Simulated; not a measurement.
A 49-atom cell of F interstitial in hcp Os, charge 0, off equilibrium (a step of a relaxation). The numbers are results of PBE, PAW (plane waves to 420 eV), not measurements. 4×4×4 shifted k-points, no spin polarisation. The relaxation began from host sites. No random moves were made, so the site's symmetry is held. Other starts of this defect can end lower.

```
49
Lattice="8.263 0.000 0.000 0.000 9.541 0.000 0.000 0.000 8.693" Properties=species:S:1:pos:R:3 pbc="T T T"
Os    -0.029     1.599     1.056
Os     0.029     3.161     3.261
Os     1.174     0.667     3.135
Os     1.348     4.002     1.057
Os     0.013     1.580     5.441
Os    -0.014     3.191     7.607
Os     1.333     0.767     7.663
Os     1.388     3.968     5.442
Os    -0.011     6.359     1.084
Os    -0.005     7.944     3.255
Os     1.362     5.578     3.254
Os     1.366     8.708     1.056
Os     0.000     6.362     5.427
Os    -0.008     7.944     7.595
Os     1.375     5.577     7.598
Os     1.381     8.762     5.440
Os     2.754     1.594     1.100
Os     2.754     3.435     3.140
Os     4.335     0.667     3.135
Os     4.160     4.002     1.057
Os     2.754     1.593     5.817
Os     2.754     3.237     7.662
Os     4.176     0.767     7.663
Os     4.120     3.968     5.442
Os     2.754     6.365     1.069
Os     2.754     7.987     3.257
Os     4.146     5.578     3.254
Os     4.142     8.708     1.056
Os     2.754     6.364     5.433
Os     2.754     7.932     7.609
Os     4.134     5.577     7.598
Os     4.128     8.762     5.440
Os     5.537     1.599     1.056
Os     5.480     3.161     3.261
Os     6.886     0.818     3.257
Os     6.886     3.975     1.082
Os     5.496     1.580     5.441
Os     5.523     3.191     7.607
Os     6.886     0.787     7.593
Os     6.886     3.966     5.426
Os     5.520     6.359     1.084
Os     5.513     7.944     3.255
Os     6.886     5.541     3.256
Os     6.886     8.735     1.054
Os     5.509     6.362     5.427
Os     5.517     7.944     7.595
Os     6.886     5.560     7.601
Os     6.886     8.749     5.439
F      2.754     1.598     3.864
```

Which atoms (counted from 1) feel the largest forces, and how much energy is released by the end of this relaxation?


```
atom     Fx     Fy     Fz  size (eV/Å)
----  -----  -----  -----  -----------
F49    0.00   0.08   1.05         1.05
Os3   -0.62  -0.37  -0.50         0.88
Os19   0.62  -0.37  -0.50         0.88
Os18   0.00   0.71  -0.44         0.84
Os22   0.00   0.38   0.53         0.65
```
Relaxation lowers the energy by 0.12 eV.
